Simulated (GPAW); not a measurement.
## Short convergence ladders for a (111) slab of SrF2 (cut from a parent of space group no. 225; 6 atoms in the cell)

```xyz
6
Lattice="4.0807 0.0000 0.0000 2.0404 3.5340 0.0000 0.0000 0.0000 18.9978" Properties=species:S:1:pos:R:3 pbc="T T T"
F      4.0807     2.3560     7.0000
F      2.0404     1.1780     8.6659
F      0.0000     0.0000    10.3319
F      4.0807     2.3560    11.9978
Sr     0.0000     0.0000     7.8330
Sr     2.0404     1.1780    11.1649
```

Base method: PBE, GPAW PAW datasets PBE (gpaw-data 1.0.1) (plane waves; GPAW 25.7.0).

Base settings: mode = pw; ecut = 900 eV; xc = PBE; kpts = 3 3 1; mesh shift (steps) = 0 0 0; occupations.name = fermi-dirac; occupations.width = 0.02 eV; nbands = -14; convergence.forces = 0.001 eV/Å; symmetry.symmorphic = false.

The count of work is k-points × plane waves × bands × iterations; it is no time. Core times come from one kind of shared machine, to one figure; runs under 30 s give none.

**The vacuum**

Moved along: nbands, convergence.bands.

The mesh stays at the base's, so the ladder's end is converged at best in this setting alone.

Only quantities that move along the ladder and can be compared are tabulated; the gap is left out on so coarse a mesh.

| vacuum between outermost atoms (Å) | free energy less the last step's (meV/atom) | largest difference of a force vector from the last step's (eV/Å) | count of work / last | core time / last (rough) |
|---|---|---|---|---|
| 3.0 | 14.16 | 0.144 | 0.26 | 0.3 |
| 5.0 | 0.26 | 0.003 | 0.27 | 0.3 |
| 7.0 | 0.01 | 0.002 | 0.34 | 0.4 |
| 10.0 | 0.16 | 0.001 | 0.42 | 0.4 |
| 14.0 | -0.02 | 0.003 | 0.56 | 0.6 |
| 30.0 | 0.00 | 0.000 | 1.0 | 1 |

Smallest vacuum between outermost atoms (Å) that holds the forces within 0.01 eV/Å of the last step, with all finer ones: 5.0, at 0.27 of the last step's count of work and about 0.3 of the last step's time; the step before is off by 0.14 eV/Å.

Smallest vacuum between outermost atoms (Å) that holds the free energy within 1 meV/atom of the last step, with all finer ones: 5.0, at 0.27 of the last step's count of work and about 0.3 of the last step's time; the step before is off by 14 meV/atom.

**The k-point mesh**

Moved along: nbands, convergence.bands.

Only quantities that move along the ladder and can be compared are tabulated.

```tsv
kpts	free energy less the last step's (meV/atom)	largest difference of a force vector from the last step's (eV/Å)	count of work / last	core time / last (rough)
2 2 1	8.77	0.041	0.11	0.2
3 3 1	0.27	0.002	0.19	0.3
5 5 1	0.11	0.001	0.33	0.4
7 7 1	0.03	0.001	0.54	0.6
9 9 1	0.00	0.000	1.0	1
```

Coarsest kpts that holds the forces within 0.005 eV/Å of the last step, with all finer ones: 3 3 1, at 0.19 of the last step's count of work and about 0.3 of the last step's time; the step before is off by 0.041 eV/Å.

Coarsest kpts that holds the free energy within 0.5 meV/atom of the last step, with all finer ones: 3 3 1, at 0.19 of the last step's count of work and about 0.3 of the last step's time; the step before is off by 8.8 meV/atom.

**The plane-wave cutoff**

Moved along: nbands, convergence.bands.

The mesh stays at the base's, so the ladder's end is converged at best in this setting alone.

Only quantities that move along the ladder and can be compared are tabulated; the gap is left out on so coarse a mesh.

```tsv
ecut	free energy less the last step's (meV/atom)	largest difference of a force vector from the last step's (eV/Å)	count of work / last	core time / last (rough)
450 eV	316.19	0.060	0.13	0.1
630 eV	89.07	0.004	0.19	0.2
900 eV	37.91	0.001	0.38	0.3
1080 eV	10.97	0.001	0.45	0.5
1800 eV	0.00	0.000	1.0	1
```

Coarsest ecut that holds the free energy within 5 meV/atom: not settled: the last two steps still differ by 11 meV/atom, over half the tolerance, so the ladder does not show it.

Coarsest ecut that holds the forces within 0.005 eV/Å of the last step, with all finer ones: 630 eV, at 0.19 of the last step's count of work and about 0.2 of the last step's time; the step before is off by 0.060 eV/Å.

On the base run: the starting cell has typed, rounded lattice constants, without a prior relaxation at this level. The slab is cut from that crystal, and its faces are unrelaxed. Its lattice was rescaled by up to half a per cent. Spin polarisation is off, though cut faces can carry moments.
